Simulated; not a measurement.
# PbTe under a change: Sn on a Pb site, symmetric start

Take a 16-atom supercell of PbTe in the rock salt structure (space group Fm-3m, No. 225; a = 6.5353 Å) at its relaxed geometry as the base.

Modification: one Pb atom is replaced by Sn, atoms relaxed at fixed cell.

Calculations: r2SCAN, without spin-orbit coupling, earlier PAW set. k-mesh 3×3×3 (Γ-centred); smearing 0.01 eV (Fermi–Dirac).

- Pressure = -0.3 GPa (base 0.0 GPa)
- Energy gained by relaxation = 0.02 eV
- Mean distance from the defect site to its nearest host atoms = 6.11 bohr (base 6.17 bohr)

Final structure:

```
CELL_PARAMETERS angstrom
      0.00000     6.53525     6.53525
      6.53525     0.00000     6.53525
      6.53525     6.53525     0.00000
ATOMIC_POSITIONS crystal
  Te 0.00000 0.00000 0.00000
  Te 0.00266 0.00266 0.49734
  Te 0.00266 0.49734 0.00266
  Te 0.00266 0.49734 0.49734
  Te 0.49734 0.00266 0.00266
  Te 0.49734 0.00266 0.49734
  Te 0.49734 0.49734 0.00266
  Te 0.50000 0.50000 0.50000
  Sn 0.25000 0.25000 0.25000
  Pb 0.25000 0.25000 0.75000
  Pb 0.25000 0.75000 0.25000
  Pb 0.25000 0.75000 0.75000
  Pb 0.75000 0.25000 0.25000
  Pb 0.75000 0.25000 0.75000
  Pb 0.75000 0.75000 0.25000
  Pb 0.75000 0.75000 0.75000
```

Other magnetic orders, which the real material may have, were not ruled out. In so small a cell the defect repeats every few ångströms: this is an ordered compound, not a dilute defect. The defect started on the symmetric site and kept its symmetry, so it may sit on a saddle. Seeded moments were not kept for Sn on a Pb site. The defect cell is spin-polarised and ends with 0.0 μB.
